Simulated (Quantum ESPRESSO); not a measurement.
A self-consistent single point of ZnGeP2 (I-42d, 8 atoms in the cell) with Quantum ESPRESSO.

Method: PBEsol, GBRV 1.5 ultrasoft (PBESOL) pseudopotentials (plane waves; Quantum ESPRESSO).

```yaml
crystal:
  lattice:
    - [2.70274, -2.70274, 5.32829]
    - [2.70274, 2.70274, 5.32829]
    - [-2.70274, -2.70274, 5.32829]
  atoms:
    - { symbol: Zn, position: [0.50000, 0.25000, 0.75000] }
    - { symbol: Zn, position: [0.00000, 0.00000, 0.00000] }
    - { symbol: Ge, position: [0.50000, 0.75000, 0.25000] }
    - { symbol: Ge, position: [0.00000, 0.50000, 0.50000] }
    - { symbol: P, position: [0.99544, 0.62500, 0.12956] }
    - { symbol: P, position: [0.49544, 0.37956, 0.37500] }
    - { symbol: P, position: [0.00456, 0.12500, 0.62044] }
    - { symbol: P, position: [0.50456, 0.87044, 0.87500] }
```

Reference input (self-consistent single point, DFT, PBE, plane waves, GBRV 1.5 ultrasoft (PBE) pseudopotentials): ecutwfc = 50 Ry; ecutrho = 250 Ry; occupations = smearing; smearing = fermi-dirac; degauss = 0.00147 Ry; potentials = {Zn: zn_pbe_v1.uspp.F.UPF, Ge: ge_pbe_v1.4.uspp.F.UPF, P: p_pbe_v1.5.uspp.F.UPF}; K_POINTS = automatic 5 5 5 0 0 0; conv_thr = 1e-09 Ry; mixing_beta = 0.4. This run's input differs from it in these lines:

```diff
@@ -25,5 +25,5 @@
 ATOMIC_SPECIES
-Zn    65.3800  zn_pbe_v1.uspp.F.UPF
-Ge    72.6300  ge_pbe_v1.4.uspp.F.UPF
-P     30.9738  p_pbe_v1.5.uspp.F.UPF
+Zn    65.3800  zn_pbesol_v1.uspp.F.UPF
+Ge    72.6300  ge_pbesol_v1.4.uspp.F.UPF
+P     30.9738  p_pbesol_v1.5.uspp.F.UPF
 ATOMIC_POSITIONS {crystal}
```

Log, with long lists cut:

```
     Self-consistent Calculation

     iteration #  1     ecut=    50.00 Ry     beta= 0.40

     Threshold (ethr) on eigenvalues was too large:
     Diagonalizing with lowered threshold

     total energy              =   -1410.84344029 Ry
     estimated scf accuracy    <       0.33254610 Ry

     iteration #  2     ecut=    50.00 Ry     beta= 0.40

     total energy              =   -1410.89836718 Ry
     estimated scf accuracy    <       0.06931845 Ry

     iteration #  3     ecut=    50.00 Ry     beta= 0.40

     total energy              =   -1410.90359317 Ry
     estimated scf accuracy    <       0.01319238 Ry

   [... 6 blocks of this kind left out ...]

     iteration # 10     ecut=    50.00 Ry     beta= 0.40

     total energy              =   -1410.90383181 Ry
     estimated scf accuracy    <          6.5E-09 Ry

     iteration # 11     ecut=    50.00 Ry     beta= 0.40
     End of self-consistent calculation

     the Fermi energy is     8.7308 ev

!    total energy              =   -1410.90383181 Ry
     estimated scf accuracy    <          3.8E-10 Ry
     smearing contrib. (-TS)   =      -0.00000000 Ry
     internal energy E=F+TS    =   -1410.90383181 Ry

     convergence has been achieved in  11 iterations

     Forces acting on atoms (cartesian axes, Ry/au):

     atom    1 type  1   force =     0.00000000    0.00000000    0.00000000
     atom    2 type  1   force =    -0.00000000    0.00000000    0.00000000
     atom    3 type  2   force =    -0.00000000   -0.00000000    0.00000000
     atom    4 type  2   force =     0.00000000    0.00000000    0.00000000
     atom    5 type  3   force =     0.00740409   -0.00000000   -0.00000000
   [... lines left out ...]

     Total force =     0.014808     Total SCF correction =     0.000013

          total   stress  (Ry/bohr**3)                   (kbar)     P=        9.24
   0.00006428   0.00000000   0.00000000            9.46        0.00        0.00
   0.00000000   0.00006428  -0.00000000            0.00        9.46       -0.00
   0.00000000   0.00000000   0.00005983            0.00        0.00        8.80

   JOB DONE.
```

The run converged in 11 iterations. Against the reference run the pressure goes from 4.25 to 0.92 GPa, the largest force goes from 0.151 to 0.190 eV/Å and the gap on the mesh goes from 1.215 to 1.113 eV.

The starting cell comes from a database of computed structures (which also holds hypothetical and non-ambient phases and stackings), without a prior relaxation at this level. Its lattice was rescaled by a random factor within 2.5 % of one.

Cost on one core of a shared machine: roughly 3 min.
